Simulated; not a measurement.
A computed series for CdI2: response to strain

The reference is CdI$_{2}$ in the CdI2 type structure (space group P-3m1, No. 164; layered, stacked along the Cartesian z axis).

```yaml
crystal:
  lattice:
    - [4.24216, 0.00000, 0.00000]
    - [-2.12108, 3.67382, 0.00000]
    - [0.00000, 0.00000, 6.82248]
  atoms:
    - { symbol: Cd, position: [0.00000, 0.00000, 0.00000] }
    - { symbol: I, position: [0.33333, 0.66667, 0.25360] }
    - { symbol: I, position: [0.66667, 0.33333, 0.74640] }
```

Strains are applied to the cell and any free atomic positions relax.

Method: PBE-D3(BJ), PAW, 420 eV, Γ-centred 9×9×5 k-mesh (no spin-orbit coupling). Band edges are the extremes among the sampled k-points (the mesh and high-symmetry points), so the true extrema may lie between them, and the gaps may be slightly smaller.

| change | band gap | smallest direct gap | largest internal atomic displacement | gap character | width of the top valence band |
|---|---|---|---|---|---|
| base | 2.30 eV | 2.57 eV | – | indirect, k = (0, 0.111, -0.200) in the run's primitive reciprocal basis → k = (0, 0.444, 0.400) in the run's primitive reciprocal basis | 1.18 eV |
| isotropic strain −2.50 % | 2.16 eV | 2.68 eV | 0.067 Å | indirect, A → k = (0, 0.444, 0.400) in the run's primitive reciprocal basis | 1.55 eV |
| isotropic strain −2.00 % | 2.19 eV | 2.68 eV | 0.054 Å | indirect, k = (0, 0.111, -0.200) in the run's primitive reciprocal basis → k = (0, 0.444, 0.400) in the run's primitive reciprocal basis | 1.47 eV |
| isotropic strain −1.50 % | 2.22 eV | 2.66 eV | 0.041 Å | indirect, k = (0, 0.111, -0.200) in the run's primitive reciprocal basis → k = (0, 0.444, 0.400) in the run's primitive reciprocal basis | 1.40 eV |
| isotropic strain −1.00 % | 2.25 eV | 2.63 eV | 0.027 Å | indirect, k = (0, 0.111, -0.200) in the run's primitive reciprocal basis → k = (0, 0.444, 0.400) in the run's primitive reciprocal basis | 1.32 eV |
| isotropic strain −0.50 % | 2.27 eV | 2.60 eV | 0.014 Å | indirect, k = (0, 0.111, -0.200) in the run's primitive reciprocal basis → k = (0, 0.444, 0.400) in the run's primitive reciprocal basis | 1.25 eV |
| isotropic strain +1.50 % | 2.37 eV | ___ | ___ | indirect, k = (0, 0.111, -0.200) in the run's primitive reciprocal basis → k = (0, 0.444, 0.400) in the run's primitive reciprocal basis | ___ |
| isotropic strain +2.00 % | 2.38 eV | 2.45 eV | 0.060 Å | indirect, k = (0, 0.111, -0.200) in the run's primitive reciprocal basis → Γ | 0.91 eV |
| isotropic strain +2.50 % | 2.37 eV | 2.42 eV | 0.075 Å | indirect, k = (0, 0.111, -0.200) in the run's primitive reciprocal basis → Γ | 0.85 eV |
| isotropic strain +3.00 % | 2.36 eV | 2.39 eV | 0.091 Å | indirect, k = (0, 0.111, -0.200) in the run's primitive reciprocal basis → Γ | 0.79 eV |

Problem. Fill in the withheld entries from the trend.

Solution. 
- isotropic strain +1.50 %, smallest direct gap: 2.48 eV
- isotropic strain +1.50 %, largest internal atomic displacement: 0.045 Å
- isotropic strain +1.50 %, width of the top valence band: 0.97 eV

Spin-orbit coupling, missing from the scalar runs, can matter with I. Whether these cells are dynamically stable was not tested.
